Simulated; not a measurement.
# A computed series for CaO: carrier doping

The parent structure is CaO in the rock salt structure (space group Fm-3m, No. 225; a = 4.831 Å).

Carriers are added at fixed cell with a uniform background; the Fermi–Dirac width is that of 300 K.

All numbers come from PBE, PAW, 420 eV (scalar-relativistic without spin-orbit coupling).

Notes on the quantities. Fermi level from band edge: Fermi level relative to the doped band's edge (positive inside the band; to 0.05 eV).

```json
[
 {"variant": "undoped", "Fermi level from band edge": "–", "gap between the host's bands": "3.66 eV"},
 {"variant": "electrons 5.0×10^20 cm⁻³", "Fermi level from band edge": "+0.15 eV", "gap between the host's bands": "3.66 eV"},
 {"variant": "electrons 1.5×10^21 cm⁻³", "Fermi level from band edge": "+0.35 eV", "gap between the host's bands": "3.66 eV"},
 {"variant": "electrons 3.0×10^21 cm⁻³", "Fermi level from band edge": "+0.55 eV", "gap between the host's bands": "3.66 eV"},
 {"variant": "electrons 1.0×10^22 cm⁻³", "Fermi level from band edge": "+1.10 eV", "gap between the host's bands": "3.67 eV"},
 {"variant": "holes 5.0×10^20 cm⁻³", "Fermi level from band edge": "+0.05 eV", "gap between the host's bands": "3.69 eV"},
 {"variant": "holes 1.5×10^21 cm⁻³", "Fermi level from band edge": "+0.10 eV", "gap between the host's bands": "3.75 eV"},
 {"variant": "holes 3.0×10^21 cm⁻³", "Fermi level from band edge": "+0.20 eV", "gap between the host's bands": "3.84 eV"},
 {"variant": "holes 1.0×10^22 cm⁻³", "Fermi level from band edge": "+0.30 eV", "gap between the host's bands": "4.26 eV"}
]
```

Carriers are added with a uniform compensating background; total energy and stress of such cells depend on the potential's zero and are not compared; many-body gap narrowing is missing at this level. All runs are without spin polarisation; holes in the narrow O 2p band can favour a ferromagnetic state at high density, which was not tested here. No phonon test of stability was made.
